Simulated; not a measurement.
## A computed series for CdO: point defects

Consider an 8-atom supercell of CdO in the rock salt structure (space group Fm-3m, No. 225; a = 4.6909 Å) at its relaxed geometry.

One neutral defect a cell, atoms relaxed at fixed cell.

Method: PBEsol (plane waves to 420 eV, PAW, no spin-orbit coupling), earlier PAW set.

```csv
change,pressure,largest displacement of a host atom from its site in the perfect cell
perfect supercell,0.0 GPa,–
Si on a Cd site,___,___
"Cd on a O site (antisite), symmetric start",39.6 GPa,0.00 Å
"Li interstitial (started 1.83 Å from the nearest host atom), symmetric start",13.9 GPa,0.24 Å
Li interstitial (started 2.03 Å from the nearest host atom),13.9 GPa,0.24 Å
```

Problem. What belongs in the blanks?

Solution. 
- Si on a Cd site, pressure: 1.0 GPa
- Si on a Cd site, largest displacement of a host atom from its site in the perfect cell: 0.57 Å

In so small a cell the defect repeats every few ångströms: this is an ordered compound, not a dilute defect. The mesh was chosen for an insulator and is coarse for the gapless case. Defects with a symmetric start kept the site's symmetry and may sit on a saddle; the others started slightly shaken. The final runs are not spin-polarised.

The program is a quantum-chemistry and plane-wave code.
